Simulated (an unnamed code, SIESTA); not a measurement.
A SIESTA input for a self-consistent single point of YCuSi₂Ni (I-4m2, 5 atoms in the cell) (DFT, LDA PW92, numerical atomic orbitals DZP, PseudoDojo LDA standard norm-conserving potentials (rewritten from UPF to PSML)):

```
# files in the folder: Y.psml Si.psml Cu.psml Ni.psml (PseudoDojo LDA standard)
SystemName  YCuSi2Ni
SystemLabel YCuSi2Ni

NumberOfAtoms                5
NumberOfSpecies              4
%block ChemicalSpeciesLabel
  1 39 Y
  2 14 Si
  3 29 Cu
  4 28 Ni
%endblock ChemicalSpeciesLabel
LatticeConstant              5.769377 Ang
%block LatticeVectors
    -0.352005251    0.352005251    0.867285671
     0.352005251   -0.352005251    0.867285671
     0.352005251    0.352005251   -0.867285671
%endblock LatticeVectors
AtomicCoordinatesFormat      Ang
%block AtomicCoordinatesAndAtomicSpecies
     0.000000000    0.000000000    0.000000000  1
     0.000000000   -0.000000000    6.225400904  2
     0.000000000   -0.000000000    3.781995096  2
     2.030851000    0.000000000    2.501849000  3
     0.000000000    2.030851000    2.501849000  4
%endblock AtomicCoordinatesAndAtomicSpecies

XC.functional                LDA
XC.authors                   PW92
PAO.BasisSize                DZP
PAO.EnergyShift              0.01 Ry
MeshCutoff                   400 Ry
%block kgrid.MonkhorstPack
    9   0   0  0.0
    0   9   0  0.0
    0   0   9  0.0
%endblock kgrid.MonkhorstPack
OccupationFunction           MP
OccupationMPOrder            0
ElectronicTemperature        3156.43 K

MaxSCFIterations             150
SCF.Mixer.Method             Pulay
SCF.Mixer.Weight             0.25
SCF.Mixer.History            6
SCF.DM.Tolerance             1.0E-05
Diag.ParallelOverK           true
WriteForces                  true
```

Question: Write the same calculation as an input for the unnamed code.

Answer: This is the input that was run; spellings and numerical settings could be chosen otherwise.

Unnamed-code input:
```yaml
# YCuSi2Ni
crystal:
  lattice:
    - [-2.03085100, 2.03085100, 5.00369800]
    - [2.03085100, -2.03085100, 5.00369800]
    - [2.03085100, 2.03085100, -5.00369800]
  atoms:
    - { symbol: Y, position: [0.00000000, 0.00000000, 0.00000000] }
    - { symbol: Si, position: [0.62208000, 0.62208000, 0.00000000] }
    - { symbol: Si, position: [0.37792000, 0.37792000, 0.00000000] }
    - { symbol: Cu, position: [0.25000000, 0.75000000, 0.50000000] }
    - { symbol: Ni, position: [0.75000000, 0.25000000, 0.50000000] }
basis:
  ecutwfc: 420.0 eV
kpoints:
  mp_grid: { grid: [9, 9, 9] }
hamiltonian:
  xc: lda
  pseudopotentials: { paw: { folder: ./paw }, kind: paw }
scf:
  occupations: { method: gaussian, width: 0.272 eV }
output:
  forces: true
  eigenvalues: true
  stress: true
```

Basis, cutoffs, solver keys and any potentials are the target program's own. This input uses DFT, LDA (PW92), plane waves, PAW files made with PBE. LDA parametrisations can differ slightly between programs.

The starting cell comes from a database of computed structures (which also holds hypothetical and non-ambient phases and stackings), without a prior relaxation at this level. Its lattice was rescaled by a random factor within 2.5 % of one.
